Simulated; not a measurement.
Start of a relaxation of (SrZrO3)4/(LaScO3)4 cubic perovskite (001) superlattice on LaScO3 (SrZrO3 and LaScO3 held in this type, which need not be the stable form; untilted, as the cell's symmetry holds it, where a distortion can lie lower):

```yaml
crystal:
  lattice:
    - [4.07074, 0.00000, 0.00000]
    - [0.00000, 4.07074, 0.00000]
    - [0.00000, 0.00000, 33.17654]
  atoms:
    - { symbol: Sr, position: [0.00000, 0.00000, 0.00000] }
    - { symbol: O, position: [0.50000, 0.50000, 0.00000] }
    - { symbol: Zr, position: [0.50000, 0.50000, 0.06365] }
    - { symbol: O, position: [0.50000, 0.00000, 0.06365] }
    - { symbol: O, position: [0.00000, 0.50000, 0.06365] }
    - { symbol: Sr, position: [0.00000, 0.00000, 0.12730] }
    - { symbol: O, position: [0.50000, 0.50000, 0.12730] }
    - { symbol: Zr, position: [0.50000, 0.50000, 0.19095] }
    - { symbol: O, position: [0.50000, 0.00000, 0.19095] }
    - { symbol: O, position: [0.00000, 0.50000, 0.19095] }
    - { symbol: Sr, position: [0.00000, 0.00000, 0.25460] }
    - { symbol: O, position: [0.50000, 0.50000, 0.25460] }
    - { symbol: Zr, position: [0.50000, 0.50000, 0.31825] }
    - { symbol: O, position: [0.50000, 0.00000, 0.31825] }
    - { symbol: O, position: [0.00000, 0.50000, 0.31825] }
    - { symbol: Sr, position: [0.00000, 0.00000, 0.38190] }
    - { symbol: O, position: [0.50000, 0.50000, 0.38190] }
    - { symbol: Zr, position: [0.50000, 0.50000, 0.44555] }
    - { symbol: O, position: [0.50000, 0.00000, 0.44555] }
    - { symbol: O, position: [0.00000, 0.50000, 0.44555] }
    - { symbol: La, position: [0.00000, 0.00000, 0.50805] }
    - { symbol: O, position: [0.50000, 0.50000, 0.50805] }
    - { symbol: Sc, position: [0.50000, 0.50000, 0.56940] }
    - { symbol: O, position: [0.50000, 0.00000, 0.56940] }
    - { symbol: O, position: [0.00000, 0.50000, 0.56940] }
    - { symbol: La, position: [0.00000, 0.00000, 0.63075] }
    - { symbol: O, position: [0.50000, 0.50000, 0.63075] }
    - { symbol: Sc, position: [0.50000, 0.50000, 0.69210] }
    - { symbol: O, position: [0.50000, 0.00000, 0.69210] }
    - { symbol: O, position: [0.00000, 0.50000, 0.69210] }
    - { symbol: La, position: [0.00000, 0.00000, 0.75345] }
    - { symbol: O, position: [0.50000, 0.50000, 0.75345] }
    - { symbol: Sc, position: [0.50000, 0.50000, 0.81480] }
    - { symbol: O, position: [0.50000, 0.00000, 0.81480] }
    - { symbol: O, position: [0.00000, 0.50000, 0.81480] }
    - { symbol: La, position: [0.00000, 0.00000, 0.87615] }
    - { symbol: O, position: [0.50000, 0.50000, 0.87615] }
    - { symbol: Sc, position: [0.50000, 0.50000, 0.93750] }
    - { symbol: O, position: [0.50000, 0.00000, 0.93750] }
    - { symbol: O, position: [0.00000, 0.50000, 0.93750] }
```

Method: PBE (plane waves to 420 eV, PAW). Scalar-relativistic, without spin–orbit coupling. Its k-point mesh 9×9×1, Fermi–Dirac width 0.05 eV.

Held fixed: cell quantities a, b, angles; free forces relaxed under 0.02 eV/Å.

Task: What does it relax into, and how much energy is released?

Result: The energy falls by 3.071 eV, and the end has space group P4mm, which the start had and the run cannot lower.

```yaml
crystal:
  lattice:
    - [4.07074, 0.00000, 0.00000]
    - [0.00000, 4.07074, 0.00000]
    - [0.00000, 0.00000, 34.93127]
  atoms:
    - { symbol: Sr, position: [0.00000, 0.00000, 0.01596] }
    - { symbol: O, position: [0.50000, 0.50000, 0.00484] }
    - { symbol: Zr, position: [0.50000, 0.50000, 0.07099] }
    - { symbol: O, position: [0.50000, 0.00000, 0.06350] }
    - { symbol: O, position: [0.00000, 0.50000, 0.06350] }
    - { symbol: Sr, position: [0.00000, 0.00000, 0.13834] }
    - { symbol: O, position: [0.50000, 0.50000, 0.12875] }
    - { symbol: Zr, position: [0.50000, 0.50000, 0.19472] }
    - { symbol: O, position: [0.50000, 0.00000, 0.18681] }
    - { symbol: O, position: [0.00000, 0.50000, 0.18681] }
    - { symbol: Sr, position: [0.00000, 0.00000, 0.26192] }
    - { symbol: O, position: [0.50000, 0.50000, 0.25242] }
    - { symbol: Zr, position: [0.50000, 0.50000, 0.31837] }
    - { symbol: O, position: [0.50000, 0.00000, 0.31044] }
    - { symbol: O, position: [0.00000, 0.50000, 0.31044] }
    - { symbol: Sr, position: [0.00000, 0.00000, 0.38570] }
    - { symbol: O, position: [0.50000, 0.50000, 0.37608] }
    - { symbol: Zr, position: [0.50000, 0.50000, 0.44203] }
    - { symbol: O, position: [0.50000, 0.00000, 0.43416] }
    - { symbol: O, position: [0.00000, 0.50000, 0.43416] }
    - { symbol: La, position: [0.00000, 0.00000, 0.51628] }
    - { symbol: O, position: [0.50000, 0.50000, 0.49968] }
    - { symbol: Sc, position: [0.50000, 0.50000, 0.56871] }
    - { symbol: O, position: [0.50000, 0.00000, 0.55579] }
    - { symbol: O, position: [0.00000, 0.50000, 0.55579] }
    - { symbol: La, position: [0.00000, 0.00000, 0.64334] }
    - { symbol: O, position: [0.50000, 0.50000, 0.62514] }
    - { symbol: Sc, position: [0.50000, 0.50000, 0.69523] }
    - { symbol: O, position: [0.50000, 0.00000, 0.68260] }
    - { symbol: O, position: [0.00000, 0.50000, 0.68260] }
    - { symbol: La, position: [0.00000, 0.00000, 0.76984] }
    - { symbol: O, position: [0.50000, 0.50000, 0.75164] }
    - { symbol: Sc, position: [0.50000, 0.50000, 0.82175] }
    - { symbol: O, position: [0.50000, 0.00000, 0.80911] }
    - { symbol: O, position: [0.00000, 0.50000, 0.80911] }
    - { symbol: La, position: [0.00000, 0.00000, 0.89636] }
    - { symbol: O, position: [0.50000, 0.50000, 0.87814] }
    - { symbol: Sc, position: [0.50000, 0.50000, 0.94850] }
    - { symbol: O, position: [0.50000, 0.00000, 0.93575] }
    - { symbol: O, position: [0.00000, 0.50000, 0.93575] }
```
